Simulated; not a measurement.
**Effect of tensor shear ε_yz = +2.87 % on Ag**

Consider Ag in the fcc (Cu type) structure (space group Fm-3m, No. 225; a = 4.149 Å; relaxed with 0.1 eV smearing). Axes: x, y, z lie along the cube axes.

The change: a pure shear with ε_yz = ε_zy = 0.0287; the atoms relax in the strained cell.

Method: PBE (PAW, without spin-orbit coupling), earlier PAW set. Settings: 27×27×27 k-points, 0.1 eV Fermi–Dirac smearing.

The shortest interatomic distance falls by 0.084 Å, from 2.934 Å to 2.850 Å and the energy grows by 7.4 meV/atom. The band gap remains zero and the stress (xx, yy, zz, yz, xz, xy; compression positive) comes out as (0.0, 0.5, 0.5, -2.4, 0.0, 0.0) GPa.

Final structure:

```yaml
crystal:
  lattice:
    - [0.00000, 2.13401, 2.13401]
    - [2.07447, 0.05954, 2.07447]
    - [2.07447, 2.07447, 0.05954]
  atoms:
    - { symbol: Ag, position: [0.00000, 0.00000, 0.00000] }
```

Cost of the whole job for the changed cell (relaxation, final SCF and bands): about 90 core-seconds (a rough figure).

Stability against distortions was not tested.
